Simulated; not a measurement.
Start of a relaxation of rock-salt VN (0 0 1) on rock-salt MgO (0 0 1) (film strained to the substrate, started from cuts of the bulks and a machine-learned relaxation), prepared with a machine-learned potential:

```xyz
28
Lattice="3.0078 0.0000 -0.0079 0.0000 3.0078 -0.0338 0.1656 0.4149 29.2959" Properties=species:S:1:pos:R:3 pbc="T T T"
Mg     2.6352     2.8135     3.1055
Mg     1.1088     1.2796     0.9690
Mg     2.6708     2.8582     7.3622
Mg     1.1487     1.3331     5.2546
Mg     2.6852     2.9044    11.6229
Mg     1.1793     1.3765     9.5131
Mg     2.6578     2.9469    15.9242
Mg     1.1732     1.4222    13.7774
O      1.1314     1.3093     3.1520
O      2.6112     2.7827     0.9991
O      1.1664     1.3544     7.3846
O      2.6525     2.8367     5.2462
O      1.1811     1.4001    11.6291
O      2.6824     2.8806     9.4838
O      1.1519     1.4423    15.8926
O      2.6763     2.9258    13.7304
N      1.1018     1.4803    20.1977
N      2.6177     2.9609    18.0597
N      1.0524     1.5437    24.1872
N      2.5424     3.0081    22.0236
N      1.2184     1.6439    28.1469
N      2.6696     3.1329    26.0118
V      2.6179     2.9802    20.0109
V      1.1281     1.4590    18.3101
V      2.5253     3.0327    23.9700
V      1.0252     1.5010    22.2460
V      2.7439     3.1643    27.8982
V      1.1859     1.6453    26.1929
```

Method: PBE (plane waves to 420 eV, PAW). No spin–orbit coupling; the runs are not spin-polarised. Its k-point mesh 10×10×1, Fermi–Dirac width 0.05 eV.

Held fixed: cell quantities a, b, gamma; free forces relaxed under 0.04 eV/Å.

**Question.** What does it relax into, and how much energy is released?

**Answer.** The energy falls by 0.720 eV, and the end has space group P2_1/m.

```xyz
28
Lattice="3.0077 -0.0001 -0.0124 -0.0001 3.0075 -0.0503 0.1212 0.2544 29.2966" Properties=species:S:1:pos:R:3 pbc="T T T"
Mg     2.5731     2.7188     3.1013
Mg     1.0600     1.1793     1.0040
Mg     2.5902     2.7917     7.3550
Mg     1.0779     1.2514     5.2600
Mg     2.6073     2.8645    11.6078
Mg     1.0949     1.3242     9.5128
Mg     2.6251     2.9366    15.8639
Mg     1.1120     1.3970    13.7665
O      1.0692     1.2149     3.1338
O      2.5639     2.6852     0.9710
O      1.0864     1.2879     7.3863
O      2.5817     2.7550     5.2284
O      1.1034     1.3609    11.6393
O      2.5988     2.8279     9.4813
O      1.1213     1.4308    15.8968
O      2.6159     2.9009    13.7339
N      1.1377     1.3139    20.1135
N      2.6338     2.9482    17.9930
N      1.1552     1.3674    24.1111
N      2.6499     3.0032    22.0536
N      1.1723     1.4223    28.1714
N      2.6668     3.0567    26.0510
V      2.6412     2.7331    20.0066
V      1.1310     1.5269    18.1616
V      2.6589     2.7686    24.0516
V      1.1467     1.6018    22.1131
V      2.6756     2.8438    28.0030
V      1.1632     1.6376    26.1578
```
